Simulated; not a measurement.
# GaSe in the beta-GaS type structure (space group P6_3/mmc, No. 194; layered, stacked along the Cartesian z axis)

```
CELL_PARAMETERS angstrom
      3.75358     0.00000     0.00000
     -1.87679     3.25069     0.00000
      0.00000     0.00000    16.11790
ATOMIC_POSITIONS crystal
  Ga 0.33333 0.66667 0.17457
  Ga 0.66667 0.33333 0.67457
  Ga 0.66667 0.33333 0.82543
  Ga 0.33333 0.66667 0.32543
  Se 0.33333 0.66667 0.60270
  Se 0.66667 0.33333 0.10270
  Se 0.66667 0.33333 0.39730
  Se 0.33333 0.66667 0.89730
```

Level of theory: r2SCAN+rVV10, PAW, 500 eV (no spin-orbit coupling). Settings: 10×10×2 k-points, 0.05 eV Fermi–Dirac smearing.

| Quantity | Value |
|---|---|
| Volume per atom | 24.58 Å³ |
| Density | 5.02 g/cm³ |
| Band gap | 1.47 eV, direct at Γ |
| Electron mass | 0.15 mₑ along c, 0.14 mₑ across |
| Hole mass | 0.12 mₑ along c, 1.8 mₑ across |
| Lowest conduction-band minima above the VBM | Γ 1.47 eV; M (1/2, 0, 0) 1.49 eV; K (1/3, 1/3, 0) 1.70 eV |
| Total energy | -4633.637 eV/atom (σ→0; compares only within this code and set-up) |

Masses are band curvatures over ±0.01 Å⁻¹ around the edge. Stability against distortions was not tested.
